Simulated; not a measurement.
The cell is a generated one: Mo and N placed on the rocksalt structure type.

By PBEsol, the system below comes out a metal.

Without scattering a metal conducts by its projected Fermi surface.

```
CELL_PARAMETERS angstrom
      3.04258     0.00000     0.00000
      0.00000     3.04258     0.00000
      1.52129    -1.52129     2.15143
ATOMIC_POSITIONS crystal
  N  0.00000 0.00000 0.00000
  Mo 0.50000 0.50000 0.00000
```

The cell was relaxed by PBE-D3(BJ); by PBEsol it stands under a pressure of -2.5 GPa.

The current flows along the normal of the first two printed cell vectors, the (001) plane of the conventional cell. No spin-orbit coupling; the value is a mean over 0.1 eV about the Fermi level.

Task: State the ballistic conductance per area according to PBEsol.

Result: 2.0 × 10¹⁵ S/m² for both spins.
